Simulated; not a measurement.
```xyz
14
Lattice="3.1174 0.0000 0.0000 -1.5587 2.6997 0.0000 0.0000 0.0000 17.7425" Properties=species:S:1:pos:R:3 pbc="T T T"
Al     0.0000     0.0000    -0.0011
N      0.0000     0.0000     1.9003
Al     0.0000     3.5997     2.5191
N      0.0000     3.5997     4.4310
Al     0.0000     1.7998     5.0601
N      0.0000     1.7998     6.9717
Al     0.0000     0.0000     7.6003
N      0.0000     0.0000     9.5120
Al     0.0000     3.5997    10.1406
N      0.0000     3.5997    12.0520
Al     0.0000     1.7998    12.6806
N      0.0000     1.7998    14.5821
Al     0.0000     3.5997    15.2007
N      0.0000     3.5997    17.1124
```

Level of theory: PBE (plane waves to 420 eV, PAW). No spin–orbit coupling; PBE gaps are too small against experiment. Its k-point mesh 9×9×2, Fermi–Dirac width 0.01 eV.

Which polytype is this, and how does it compare with the cubic form?

AlN 7H (hcccchc), stacking ACBACBC, hexagonality 29 %, space group P3m1 (a stacking that need not occur in nature); -5.7 meV/atom against 3C, layer spacing over a = 0.8131 (ideal 0.8165).
